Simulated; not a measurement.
Reference: Ge (Fd-3m), r2SCAN with spin-orbit coupling, rigid bands (plane waves, PAW); axes and stresses refer to this cell.

```
CELL_PARAMETERS angstrom
      0.00000     2.83809     2.83809
      2.83809     0.00000     2.83809
      2.83809     2.83809     0.00000
ATOMIC_POSITIONS crystal
  Ge 0.00000 0.00000 0.00000
  Ge 0.25000 0.25000 0.25000
```

The band gap is 0.26 eV.

```tsv
Change	band gap
biaxial stress in (111) of 1.4 GPa (compression positive)	0.30 eV
biaxial stress in (111) of 4.2 GPa (compression positive)	0.21 eV
hydrostatic pressure of 1.4 GPa (compression positive)	…
hydrostatic pressure of 2.8 GPa (compression positive)	…
hydrostatic pressure of 5.6 GPa (compression positive)	…
hydrostatic pressure of 8.4 GPa (compression positive)	…
```

### Question
Some entries are withheld; supply them.

### Answer

- hydrostatic pressure of 1.4 GPa (compression positive), band gap: 0.41 eV
- hydrostatic pressure of 2.8 GPa (compression positive), band gap: 0.47 eV
- hydrostatic pressure of 5.6 GPa (compression positive), band gap: 0.58 eV
- hydrostatic pressure of 8.4 GPa (compression positive), band gap: 0.55 eV

 Stresses and pressures are the targets of the relaxation.  The structure type is held under load, also where the real crystal would transform.
